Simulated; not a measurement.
Start of a relaxation of hcp Ti (0 0 1) on crystalline InGaZnO4 (ordered Ga and Zn layers) (0 0 1) (film strained to the substrate, started from cuts of the bulks and a machine-learned relaxation; slabs In9Ga9Zn9O36 and Ti16, which can lie off the formulas), prepared with a machine-learned potential:

```xyz
79
Lattice="5.8128 0.0000 -0.0012 2.9064 5.0340 0.0008 -3.1561 -1.5285 35.9780" Properties=species:S:1:pos:R:3 pbc="T T T"
In     5.8109     3.3982    22.1830
In     2.9045     1.7244    22.1862
In     0.0003     0.0399    22.1830
Ga     4.2771     2.0074    25.2414
Ga     1.9996    -0.5584    25.2398
Ga     2.4391     3.7914    25.2540
Zn     6.2422     3.0569     1.7973
Zn     2.6700     1.9059     1.7659
Zn     0.0537     0.1210     1.6026
O      4.6734     1.8621     1.2022
O      2.6482     0.7200    -0.0669
O      0.9861     3.3352    -0.1976
O      6.4846     3.4956    25.8584
O      2.6119     1.1352    25.8186
O     -0.4008     0.6268    25.8655
O      4.7857     1.7255    23.3446
O      1.9649    -0.0064    23.3374
O      1.9639     3.4559    23.3505
O      5.8290     3.3791     3.6611
O      2.9068     1.7081     3.6895
O      0.0004     0.0358     3.6409
In     4.8550     1.6980     4.7713
In     1.9254     0.0307     4.7560
In     1.9456     3.3959     4.8004
Ga     0.9644     1.7036     7.8496
Ga     3.8700     0.0261     7.8477
Ga     3.8749     3.3834     7.8497
Zn     4.8377     1.7014    10.4262
Zn     1.9319     0.0241    10.4253
Zn     1.9321     3.3803    10.4302
O      0.9634     1.7046     9.8249
O      3.8708     0.0225     9.8246
O      3.8684     3.3799     9.8267
O      4.8377     1.7037     7.7976
O      1.9336     0.0262     7.8019
O      1.9366     3.3837     7.7875
O      0.9703     1.7025     5.8351
O      3.8652     0.0316     5.8267
O      3.8864     3.3849     5.8256
O      4.8389     1.6978    12.4168
O      1.9323     0.0203    12.4163
O      1.9321     3.3758    12.4196
In     0.9639     1.6971    13.4926
In     3.8701     0.0197    13.4910
In     3.8705     3.3756    13.4915
Ga     5.8107     3.3761    16.5571
Ga     2.9034     1.6977    16.5571
Ga    -0.0028     0.0210    16.5573
Zn     0.9675     1.7013    19.0909
Zn     3.8738     0.0233    19.0916
Zn     3.8738     3.3789    19.0853
O      5.8141     3.3768    18.5935
O      2.9012     1.6996    18.5927
O     -0.0011     0.0268    18.5930
O      0.9661     1.6986    16.6050
O      3.8725     0.0201    16.6078
O      3.8727     3.3764    16.6111
O      5.8079     3.3760    14.5901
O      2.9029     1.6978    14.5905
O     -0.0044     0.0187    14.5906
O      0.9675     1.7202    21.1708
O      3.8728     0.0428    21.1468
O      3.8728     3.3962    21.1364
Ti     2.4741     1.1179    27.7467
Ti     3.8878     3.5042    27.9536
Ti    -0.3976     0.8883    27.7899
Ti     0.8521     3.4974    27.7951
Ti     2.4237     2.6874    30.1640
Ti     1.0143     0.1716    30.1590
Ti     5.3347     2.6373    30.1705
Ti     3.8977     0.1600    30.1163
Ti     2.4357     0.9599    32.5691
Ti     3.9150     3.5296    32.6036
Ti    -0.4240     0.9534    32.6459
Ti     0.9298     3.4966    32.5272
Ti     2.2489     2.6619    34.7336
Ti     1.1287     0.1285    35.3267
Ti    -0.5451     2.5391    34.9381
Ti    -2.0276    -0.0130    34.9902
```

Calculation: PBE (plane waves to 420 eV, PAW). No spin–orbit coupling; the runs are not spin-polarised. Its k-point mesh 5×5×1, Fermi–Dirac width 0.05 eV.

Held fixed: cell quantities a, b, gamma; free forces relaxed under 0.04 eV/Å.

Task: What does it relax into, and how much energy is released?

Result: The energy falls by 4.312 eV, and the end has space group P1.

```xyz
79
Lattice="5.8128 0.0001 -0.0095 2.9065 5.0325 0.1212 -3.2077 -0.6372 35.8077" Properties=species:S:1:pos:R:3 pbc="T T T"
In     5.7839     3.4915    22.1828
In     2.8698     1.8508    22.1282
In    -0.0619     0.1494    22.0412
Ga     4.5358     1.3339    25.2493
Ga     1.5137    -0.0064    24.9820
Ga     2.2847     3.6802    25.3586
Zn     5.7845     4.0109     1.7120
Zn     2.8275     2.8451     1.7544
Zn    -0.0956     0.4936     1.5076
O      4.3088     2.9784     0.3873
O      2.7997     0.4783     0.2733
O      1.3088     2.9643     0.3897
O      5.4801     3.7276    26.7870
O      2.5774     1.5479    25.4553
O      0.9280     0.8618    27.2097
O      4.7716     1.7841    23.3123
O      1.9205     0.1245    23.0997
O      1.9058     3.5072    23.3706
O      5.7420     3.9951     3.5865
O      2.8389     2.3247     3.5682
O     -0.0733     0.6835     3.4761
In     4.7791     2.2912     4.7069
In     1.8526     0.6290     4.6401
In     1.8734     3.9921     4.7625
Ga     0.9026     2.2241     7.7688
Ga     3.8065     0.5460     7.7237
Ga     3.8102     3.9023     7.8075
Zn     4.7815     2.1563    10.3533
Zn     1.8746     0.4794    10.3123
Zn     1.8755     3.8338    10.3996
O      0.9037     2.1744     9.7460
O      3.8133     0.4944     9.7012
O      3.8112     3.8473     9.7853
O      4.7752     2.2246     7.7094
O      1.8704     0.5472     7.6884
O      1.8733     3.9046     7.7583
O      0.9039     2.2786     5.7434
O      3.7933     0.5949     5.6900
O      3.8128     3.9599     5.7726
O      4.7837     2.0969    12.3334
O      1.8768     0.4196    12.2939
O      1.8766     3.7737    12.3799
In     0.9099     2.0677    13.4261
In     3.8162     0.3910    13.3776
In     3.8160     3.7462    13.4617
Ga     5.7585     3.6646    16.5220
Ga     2.8517     1.9863    16.4860
Ga    -0.0532     0.3097    16.4504
Zn     0.9180     1.9252    19.0542
Zn     3.8246     0.2408    19.0048
Zn     3.8266     3.5931    19.0885
O      5.7612     3.6112    18.5273
O      2.8524     1.9323    18.4939
O     -0.0469     0.2582    18.4611
O      0.9145     1.9862    16.5113
O      3.8226     0.3091    16.4692
O      3.8200     3.6635    16.5523
O      5.7550     3.7186    14.5405
O      2.8497     2.0395    14.5033
O     -0.0574     0.3619    14.4662
O      0.9159     1.8762    21.0808
O      3.8354     0.1738    21.0156
O      3.8323     3.5215    21.1053
Ti     2.5276     1.8572    27.5438
Ti     3.9828     4.1460    28.0434
Ti    -0.4530     1.9322    27.8660
Ti     1.0551     4.2362    27.9839
Ti     2.5306     3.3410    30.2096
Ti     1.0414     0.8415    30.2847
Ti     5.4242     3.3716    30.3461
Ti     3.9697     0.9304    30.0992
Ti     2.4859     1.5837    32.5764
Ti     3.9472     4.1615    32.7067
Ti    -0.3845     1.6004    32.6595
Ti     1.0592     4.1614    32.6821
Ti     2.5031     3.2327    34.8670
Ti     1.0445     0.7217    34.9269
Ti    -0.3992     3.2741    34.9610
Ti    -1.8390     0.7276    34.9027
```
